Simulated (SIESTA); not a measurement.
# Several settings converged on CoPt (P4/mmm, 2 atoms in the cell)

```
CELL_PARAMETERS angstrom
      2.70345     0.00000     0.00000
      0.00000     2.70345     0.00000
      0.00000     0.00000     3.71850
ATOMIC_POSITIONS crystal
  Co 0.00000 0.00000 0.00000
  Pt 0.50000 0.50000 0.50000
```
Moments meant for the start (each program seeds them in its own way; μB, in the order of the atoms Co Pt): 2.0 0.0.

Base method: SIESTA with GGA PBE, numerical atomic orbitals TZP, PseudoDojo PBE standard norm-conserving potentials (rewritten from UPF to PSML).

Base settings: XC.functional = GGA; XC.authors = PBE; potentials = PseudoDojo PBE standard; PAO.BasisSize = TZP; PAO.EnergyShift = 0.01 Ry; MeshCutoff = 400 Ry; kgrid.MonkhorstPack = 6 6 4; OccupationFunction = MP; OccupationMPOrder = 0; ElectronicTemperature = 100 meV.

Core times come from one kind of shared machine, to one figure; runs under 30 s give none.

**The force threshold of a relaxation**

On CoPt (P4mm, 2 atoms in the cell): one atom moved by 0.15 angstrom.

In this ladder: MD.TypeOfRun = CG; MD.Steps = 40.

The mesh stays at the base's, so the ladder's end is converged at best in this setting alone.

Only quantities that move along the ladder and can be compared are tabulated.

| MD.MaxForceTol | free energy less the last step's (meV/atom) | relaxation steps |
|---|---|---|
| 0.2 eV/Ang | 0.19 | 2 |
| 0.1 eV/Ang | 0.19 | 2 |
| 0.05 eV/Ang | 0.19 | 2 |
| 0.03 eV/Ang | 0.19 | 2 |
| 0.02 eV/Ang | 0.19 | 2 |
| 0.01 eV/Ang | 0.19 | 2 |
| 0.005 eV/Ang | 0.20 | 5 |
| 0.002 eV/Ang | 0.00 | 27 |
| 0.001 eV/Ang | 0.00 | 31 |

Coarsest MD.MaxForceTol that holds the free energy within 0.05 meV/atom of the last step, with all finer ones: 0.002 eV/Ang; the step before is off by 0.20 meV/atom. So large a drop at such small forces is not the atoms settling against each other. It most likely comes from both atoms drifting together over the real-space grid (the egg-box effect), so it is no reason to tighten the threshold; a finer MeshCutoff would test it.

**The size of a vacancy's supercell**

On CoPt (P4/mmm, 4 atoms in the cell), and larger cells.

Steps: 2 x 1 x 1 supercell, one Co atom taken out, nothing relaxed; 2 x 2 x 1 supercell, one Co atom taken out, nothing relaxed; and so on, with the mesh thinned in proportion.

Only quantities that move along the ladder and can be compared are tabulated.

| atoms | energy of the cell with the vacancy less the whole one (holds the removed atom on the program's zero: only its change counts) (eV) | core time / last (rough) |
|---|---|---|
| 4 | 4164.924 | 0.2 |
| 8 | 4165.043 | 0.4 |
| 16 | 4164.976 | 1 |

Smallest size that holds the energy of the cell with the vacancy less the whole one (holds the removed atom on the program's zero: only its change counts) within 0.02 eV: not settled: the last two steps still differ by 0.067 eV, over half the tolerance, so the ladder does not show it.

On the base run: the starting cell has typed, rounded lattice constants, without a prior relaxation at this level. Its lattice was rescaled by up to half a per cent. The magnetic order is the one reached from the typed start; others were not searched systematically. Values carry the incompleteness of an atom-centred basis. Without a gap this mesh is coarse (it stands for a supercell whose shortest vector is 15 Å).
